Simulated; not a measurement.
The parent structure is K2Te in the anti-fluorite structure (space group Fm-3m, No. 225).

```xyz
3
Lattice="0.0000 4.0455 4.0455 4.0455 0.0000 4.0455 4.0455 4.0455 0.0000" Properties=species:S:1:pos:R:3 pbc="T T T"
K      2.0227     2.0227     2.0227
K      6.0682     6.0682     6.0682
Te     0.0000     0.0000     0.0000
```

Cartesian axes are those of the cell as printed.

Method: Kohn–Sham DFT with the PBEsol functional, run with PAW and 420 eV plane waves, spin-orbit coupling left out.

Perturbation: uniaxial strain ε_zz = −3.00 %, all other strain components held at zero; the atoms relax in the strained cell.

Q: Predict the stress tensor and what it implies for the stiffness.

A: Stress of the strained cell less that of the base (GPa, compression positive):
```
   0.31    0.00    0.00
   0.00    0.31    0.00
   0.00    0.00    0.75
```

Then −Δσ_ii/ε with ε = -0.0300 gives secant stiffness values (nonlinear terms included at this strain): C33 ≈ 25 GPa, C13 ≈ 10 GPa and C23 ≈ 10 GPa.

No phonon test of stability was made.
